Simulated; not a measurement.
Start from BaTiB₂O₆ (space group R-3, No. 148).

```
CELL_PARAMETERS angstrom
      2.51128     1.44989     5.44575
     -2.51128     1.44989     5.44575
      0.00000    -2.89977     5.44575
ATOMIC_POSITIONS crystal
  Ba 0.00000 0.00000 0.00000
  Ti 0.50000 0.50000 0.50000
  B  0.23410 0.23410 0.23410
  B  0.76590 0.76590 0.76590
  O  0.34081 0.44334 0.92688
  O  0.65919 0.55666 0.07312
  O  0.92688 0.34081 0.44334
  O  0.07312 0.65919 0.55666
  O  0.44334 0.92688 0.34081
  O  0.55666 0.07312 0.65919
```

Method: PBEsol (plane waves to 420 eV, PAW, without spin-orbit coupling).

Base values:

The band gap comes out as 2.61 eV and the density is 4.23 g/cm³. The gap character comes out as indirect, T → Γ.

Perturbation: every B is replaced by In; the structure is relaxed again.

Tabulated Pauling electronegativity and covalent radius: B 2.04, 0.84 Å; In 1.78, 1.42 Å.

### Question
What happens to the electron mass?

### Answer
The electron mass is 1.5 mₑ along c, 0.36 mₑ across (at Γ).

### Question
What happens to the band gap?

### Answer
The band gap drops by 0.09 eV to 2.52 eV.

### Question
What does the calculation give for the density after the change?

### Answer
The density rises by 1.14 g/cm³ (4.23 g/cm³ → 5.37 g/cm³).

### Question
Estimate the effect on the gap character.

### Answer
The gap character becomes indirect, k = (0.143, 0.429, 0.286) in the run's primitive reciprocal basis → Γ (base: indirect, T → Γ). The first k is the highest filled point found on a 7 × 7 × 7 mesh, so the true valence-band maximum may lie near it.

Effective masses come from finite differences of ±0.01 Å⁻¹. Stability against distortions was not tested. As relaxed here, BaTiIn2O6 is a hypothetical phase, not in the database extracts checked. The final runs are not spin-polarised.

The program is a code for electronic structure.
